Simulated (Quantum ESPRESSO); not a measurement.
Quantum ESPRESSO run on P2O5 (Fdd2, 14 atoms in the cell): self-consistent single point.

Method: PBEsol, GBRV 1.5 ultrasoft (PBESOL) pseudopotentials (plane waves; Quantum ESPRESSO).

The change in words: lattice scaled by 1.015. Reference geometry:
```xyz
14
Lattice="0.0000 8.1514 2.6192 4.0641 0.0000 2.6192 4.0641 8.1514 0.0000" Properties=species:S:1:pos:R:3 pbc="T T T"
P      3.4010     9.3718     2.0715
P      4.7272     6.9310     2.0715
P      2.6952     5.2961     3.3812
P      5.4331    11.0067     3.3812
O      2.7172     9.0505     3.3032
O      5.4111     7.2523     3.3032
O      7.4431    13.1262     4.6128
O      4.7492    11.3280     4.6128
O      6.0962    12.2271     2.6201
O      4.0641     8.1514     1.3105
O      4.6162    10.3800     2.2049
O      3.5120     5.9228     2.2049
O      5.5441    14.4557     3.5145
O      6.6483     9.9985     3.5145
```

Reference input (self-consistent single point, DFT, PBEsol, plane waves, GBRV 1.5 ultrasoft (PBESOL) pseudopotentials): ecutwfc = 40 Ry; ecutrho = 200 Ry; occupations = fixed; potentials = {P: p_pbesol_v1.5.uspp.F.UPF, O: o_pbesol_v1.2.uspp.F.UPF}; K_POINTS = automatic 3 3 3 0 0 0; nbnd = 44; conv_thr = 1e-10 Ry. This run's input differs from it in these lines:

```diff
@@ -23,5 +23,5 @@
 CELL_PARAMETERS bohr
-   0.0000000000    15.4039135323     4.9496084601
-   7.6800737376     0.0000000000     4.9496084601
-   7.6800737376    15.4039135323     0.0000000000
+   0.0000000000    15.6349722353     5.0238520201
+   7.7952752216     0.0000000000     5.0238520201
+   7.7952752216    15.6349722353     0.0000000000
 ATOMIC_POSITIONS crystal
```

Output (repeated stretches shortened):

```
     Self-consistent Calculation

     iteration #  1     ecut=    40.00 Ry     beta= 0.70

     total energy              =    -383.14977699 Ry
     estimated scf accuracy    <       3.53689088 Ry

     iteration #  2     ecut=    40.00 Ry     beta= 0.70

     total energy              =    -384.08418066 Ry
     estimated scf accuracy    <       3.97526894 Ry

     iteration #  3     ecut=    40.00 Ry     beta= 0.70

     total energy              =    -384.74206226 Ry
     estimated scf accuracy    <       0.14000268 Ry

   [... 10 blocks of this kind left out ...]

     iteration # 14     ecut=    40.00 Ry     beta= 0.70

     total energy              =    -384.79804103 Ry
     estimated scf accuracy    <          2.4E-10 Ry

     iteration # 15     ecut=    40.00 Ry     beta= 0.70
     End of self-consistent calculation

     highest occupied, lowest unoccupied level (ev):     1.9557    7.0290

!    total energy              =    -384.79804103 Ry
     estimated scf accuracy    <          3.9E-11 Ry

     convergence has been achieved in  15 iterations

     Forces acting on atoms (cartesian axes, Ry/au):

     atom    1 type  1   force =    -0.00827784   -0.00565932    0.02390722
     atom    2 type  1   force =     0.00827784    0.00565932    0.02390722
     atom    3 type  1   force =     0.00827784   -0.00565932    0.02390722
     atom    4 type  1   force =    -0.00827784    0.00565932    0.02390722
     atom    5 type  2   force =     0.01181045    0.00593705   -0.02217022
     atom    6 type  2   force =    -0.01181045   -0.00593705   -0.02217022
   [... lines left out ...]

     Total force =     0.073899     Total SCF correction =     0.000013

          total   stress  (Ry/bohr**3)                   (kbar)     P=      -28.07
  -0.00020066   0.00000000   0.00000000          -29.52        0.00        0.00
  -0.00000000  -0.00018762   0.00000000           -0.00      -27.60        0.00
   0.00000000   0.00000000  -0.00018424            0.00        0.00      -27.10

   JOB DONE.
```

The run converged in 15 iterations. Against the reference run the free energy falls by 4.2 meV/atom, the pressure goes from 5.35 to -2.81 GPa, the largest force goes from 0.823 to 0.667 eV/Å and the gap on the mesh goes from 5.736 to 5.073 eV. The full log also holds: “c_bands:  1 eigenvalues not converged”.

The starting cell comes from a database of computed structures (which also holds hypothetical and non-ambient phases and stackings), without a prior relaxation at this level. For this run, on top of that: lattice scaled by 1.015.

Cost on one core of a shared machine: roughly 2 min.
